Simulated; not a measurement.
The starting structures come from a database of crystals and need not be the phases stable at ambient conditions.

 Where the default PAW files enter, the runs use the earlier of the program's two default sets.

Input:

```yaml
crystal:
  lattice:
    - [4.54535, 0.00000, 0.00000]
    - [0.00000, 4.90920, 0.00000]
    - [0.00000, 0.00000, 5.51962]
  atoms:
    - { symbol: Ti, position: [0.50000, 0.75000, 0.67299] }
    - { symbol: Ti, position: [0.50000, 0.25000, 0.32701] }
    - { symbol: Ti, position: [0.00000, 0.25000, 0.82701] }
    - { symbol: Ti, position: [0.00000, 0.75000, 0.17299] }
    - { symbol: O, position: [0.27145, 0.08135, 0.61828] }
    - { symbol: O, position: [0.72855, 0.91865, 0.38172] }
    - { symbol: O, position: [0.22855, 0.58135, 0.88172] }
    - { symbol: O, position: [0.77145, 0.41865, 0.11828] }
    - { symbol: O, position: [0.77145, 0.91865, 0.88172] }
    - { symbol: O, position: [0.22855, 0.08135, 0.11828] }
    - { symbol: O, position: [0.72855, 0.41865, 0.61828] }
    - { symbol: O, position: [0.27145, 0.58135, 0.38172] }
```

Space group of this cell: Pbcn. The cell is taken as given; by r2SCAN its mean pressure is -1.1 GPa.

Method: r2SCAN (plane waves, PAW).

The current runs along the normal of the first two printed vectors; no spin-orbit coupling. Scaled by the factor s: both lengths across the current (ions clamped). Meshes 8×6×6 and 8×6 across the current in all rows.

| s | mean pressure (GPa) | slowest mid-gap decay constant κ (1/Å) |
|---|---|---|
| 0.98 | 10.3 | ? |
| 1.00 | -1.1 | 0.375 |
| 1.02 | -10.5 | 0.366 |

### Question
Take the slope of the slowest mid-gap decay constant κ against ln s from the two given rows, extrapolate to s = 0.98, and say what the run there gives.

### Answer
Slope = (0.366 − 0.375) / ln 1.02 = -0.454 1/Å. The line gives 0.375 + (-0.454) × ln 0.98 = 0.384 1/Å. The run gives 0.384 1/Å, as the line does.
